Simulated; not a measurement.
Base system: MgB₂ (space group P6/mmm, No. 191; a = 3.064 Å, c = 3.498 Å; relaxed with 0.1 eV smearing). Axes: x lies along a and z along c of the hexagonal cell.

Level of theory: PBEsol, no spin-orbit coupling.

Modification: uniaxial strain ε_xx = +2.50 %, all other strain components held at zero, atoms relaxed at fixed cell.

**Question.** Predict the stress tensor and what it implies for the stiffness.

**Answer.** Stress of the strained cell less that of the base (GPa, compression positive):
```
  -10.4     0.0     0.0
    0.0    -1.2     0.0
    0.0     0.0    -0.8
```

Then −Δσ_ii/ε with ε = 0.0250 gives secant stiffness values (nonlinear terms included at this strain): C11 ≈ 416 GPa, C12 ≈ 46 GPa and C13 ≈ 32 GPa.

As a check, the harmonic strain energy −½ V₀ Δσ:ε is 7.7 meV/atom; the computed energy rise is 7.8 meV/atom.

Whether these cells are dynamically stable was not tested. The final runs are not spin-polarised.
